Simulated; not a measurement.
## What S → Pb does to TiS2

The reference is TiS2 in the CdI2 type structure (space group P-3m1, No. 164; a = 3.3605 Å, c = 5.5229 Å; layered, stacked along the Cartesian z axis).

Perturbation: Pb takes the place of S on all its sites; the structure is relaxed again.

Level of theory: PBE-D3(BJ) (PAW, no SOC), earlier PAW set. k-mesh 16×16×6 (Γ-centred); smearing 0.05 eV (Fermi–Dirac), for the changed cell.

* **Density**: 10.68 g/cm³ (base 3.44 g/cm³)
* **c/a ratio**: 2.249 (base 1.643)
* **Space group**: P-3m1 (No. 164) (base P-3m1 (No. 164))
* **Shortest interatomic distance**: 3.008 Å (base 2.409 Å)
* **Band gap**: zero (base zero)

Final structure:

```
CELL_PARAMETERS angstrom
      3.32928     0.00000     0.00000
     -1.66464     2.88324     0.00000
      0.00000     0.00000     7.48720
ATOMIC_POSITIONS crystal
  Ti 0.00000 0.00000 0.00000
  Pb 0.33333 0.66667 0.30909
  Pb 0.66667 0.33333 0.69091
```

Whether these cells are dynamically stable was not tested. As relaxed here, TiPb2 is a hypothetical phase, not in the database extracts checked. All final runs are without spin polarisation. TiPb2 changed shape or symmetry markedly on relaxing and may have left the parent's structure type. TiPb2 has a high density of states at the Fermi level and may be magnetic at this level. A zero or small gap of TiS2 can be the functional's error rather than a property of the material.
